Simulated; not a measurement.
This input is the reference run, KCl in the rock salt structure (space group Fm-3m, No. 225), computed with PBE, no spin-orbit coupling:

Input:
```yaml
crystal:
  lattice:
    - [0, 3.1905838544, 3.1905838544]
    - [3.1905838544, 0, 3.1905838544]
    - [3.1905838544, 3.1905838544, 0]
  atoms:
    - { symbol: Cl, position: [0, 0, 0] }
    - { symbol: K, position: [0.5, 0.5, 0.5] }
basis: { ecutwfc: 420, ecutrho_ratio: 4, xc_grid: 2, fft_grid_basis: typed }
kpoints: { mp_grid: { grid: [9, 9, 9] } }
hamiltonian:
  xc: pbe
  dispersion: none
  pseudopotentials: { kind: paw }
scf: { occupations: { method: fermi_dirac, width: 0.05 }, convergence: { dr2_threshold: 0.0000000002 } }
output: { forces: true, stress: true }
checkpoint: { write: state.ck, write_every: 1000 }
```

Problem. Write the input for this change: the symmetric strain tensor [-0.0038 -0.0018 0.0010; -0.0018 -0.0114 0.0008; 0.0010 0.0008 0.0142]; the atoms relax in the strained cell.

Solution. 
Input:
```yaml
crystal:
  lattice:
    - [-0.0025524671, 3.1566041364, 3.238283083]
    - [3.1816502196, -0.003350113, 3.239080729]
    - [3.1727165848, 3.1484681475, 0.0055835217]
  atoms:
    - { symbol: Cl, position: [0, 0, 0] }
    - { symbol: K, position: [0.5, 0.5, 0.5] }
basis: { ecutwfc: 420, ecutrho_ratio: 4, xc_grid: 2, fft_grid_basis: typed }
kpoints: { mp_grid: { grid: [9, 9, 9] } }
hamiltonian:
  xc: pbe
  dispersion: none
  pseudopotentials: { kind: paw }
scf: { occupations: { method: fermi_dirac, width: 0.05 }, convergence: { dr2_threshold: 0.0000000002 } }
relax: { f_tol: 0.005, max_steps: 50 }
output: { forces: true, stress: true }
checkpoint: { write: state.ck, write_every: 1000 }
```
This is the input that was run.

Stability against distortions was not tested.
